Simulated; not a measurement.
Base system: PtSe$_{2}$ in the CdI2 type structure (space group P-3m1, No. 164; a = 3.7385 Å, c = 4.6350 Å; layered; relaxed with 0.1 eV smearing). Axes: x lies along a and z along c of the hexagonal cell.

All numbers come from plane-wave PAW DFT at the PBEsol-D3(BJ) level (unnamed code 420 eV), spin-orbit coupling left out.

Base values:

The band gap is zero and the volume per atom is 18.70 Å³.

Now apply this change: compressive biaxial strain of 2.50 % in the plane normal to [001], as in epitaxy on a mismatched substrate; the out-of-plane cell vector and the atoms relax.

Task: Estimate the effect on the band gap.

Result: The band gap stays zero.

Task: Estimate the effect on the in-plane stress.

Result: The mean in-plane stress (compression positive) amounts to +5.5 GPa.

Task: Estimate the effect on the volume per atom.

Result: The volume per atom falls by 0.32 Å³ to 18.38 Å³.

No phonon test of stability was made. The final runs are not spin-polarised.
